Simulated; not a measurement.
## Step by step: reaction energy from a HC (I2₁3) network to free C6H6 molecules, per molecule

This concerns the energy to turn HC (I2₁3), a covalent network, into free benzene molecules, per molecule. The solid holds no benzene molecules: each carbon is bonded to three carbons and one hydrogen. So this is the energy of a reaction that breaks and remakes bonds, not a sublimation energy, and a negative value means that benzene lies lower. Reaction: 6 HC (I2₁3) → C6H6 (gas).

HC (I2₁3), 8 atoms in the primitive cell, which is half the body-centred conventional one; this is a structure built by hand that this text hasn't matched to a measured one. Conventional cell: a = b = c = 4.3208 Å, α = β = γ = 90.00°.

An isolated C6H6 molecule (singlet) in a box of 15 × 16 × 12 Å.

The program with PAW potentials; structures come from PBE relaxations, nuclei static, no net charge. The program runs with its default PAW set. Other levels take these structures. The lattices are those relaxed with PBE, so at other levels the solids can be strained, which adds to the spread. A dispersion term (D3(BJ), or D4 for r2SCAN) was computed beside these levels and is taken off wherever the name lacks it.

Total energies of the cells in eV, at zero smearing width. They compare only within one column; the weights balance every element.

```
cell        atoms  weight          PBE   PBE+D3(BJ)
----------  -----  ------  -----------  -----------
HC (I2₁3)       8    −3/2  -1066.01930  -1066.94446
C6H6 (gas)     12      +1  -1601.24192  -1601.54042
```

PBE: − 3/2 × (-1066.01930) + (-1601.24192) = -2.213 eV.

PBE+D3(BJ): − 3/2 × (-1066.94446) + (-1601.54042) = -1.124 eV.

What follows from the PBE value: Per mole of the reaction as written, -2.213 eV × 96.485 = -213.5 kJ.
